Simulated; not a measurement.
Antifluorite K₂O, treated with r²SCAN (plane waves, PAW).

Run with plane-wave cutoff 560 eV, 10×10×10 k mesh, Fermi–Dirac smearing 0.01 eV, scalar-relativistic PAW data made under PBE.

The cell has the measured lattice: a = b = c = 6.4401 Å, α = β = γ = 90.00°.

Problem. Predict the band gap and smallest direct gap on the k points sampled.

Solution. 
* **band gap**: 2.13 eV (indirect)
* **smallest direct gap on the k points sampled**: 2.59 eV

Note: cell and atoms aren't relaxed at this level (pressure -1.1 GPa).

Computed values are for the static lattice.

Cost on a shared machine: roughly 17 core-seconds.
